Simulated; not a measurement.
**By hand: formation energy of SiC (P6₃mc) from the elements**

We look at the formation energy of SiC (P6₃mc) from the elements. Reaction: C (graphite) + Si (diamond) → SiC (P6₃mc). A negative value means that the right-hand side lies lower. The value is per atom of the solid.

SiC (P6₃mc), 32 atoms in the cell: a computer-generated stacking with a long repeat along c, not the common short-period polytypes. Conventional cell: a = b = 3.0719 Å, c = 40.2492 Å, α = β = 90.00°, γ = 120.00°.

The program with PAW potentials; structures come from PBE+D3(BJ) relaxations, nuclei static, no net charge. The program runs with its PAW set soft_1. Other levels take these structures. The lattices are those relaxed with PBE+D3(BJ), so at other levels the solids can be strained, which adds to the spread. Larger cells are relaxed from a start prepared with the learned potential CHGNet, on a coarser mesh till forces fall under 0.03 eV/Å, which some starts already meet. The r2SCAN runs included a D4 dispersion term, which is taken off here; the PBEsol runs had none.

Total energies of the cells in eV, at zero smearing width. They compare only within one column; the weights balance every element.

| cell | atoms | weight | r2SCAN | PBEsol |
|---|---|---|---|---|
| SiC (P6₃mc) | 32 | +1 | -14261.24283 | -13899.35884 |
| C (graphite) | 4 | −4 | -1006.65673 | -986.75990 |
| Si (diamond) | 2 | −8 | -1278.13035 | -1242.98728 |

r2SCAN: (-14261.24283) − 4 × (-1006.65673) − 8 × (-1278.13035) = -9.573 eV; dividing by 32 atoms gives -0.30 eV/atom.

PBEsol: (-13899.35884) − 4 × (-986.75990) − 8 × (-1242.98728) = -8.421 eV; dividing by 32 atoms gives -0.26 eV/atom.

What follows from the r2SCAN value: A formula unit of SiC has 2 atoms, so it forms with -0.2992 × 2 = -0.598 eV, or -57.7 kJ/mol at 96.485 kJ/mol per eV.
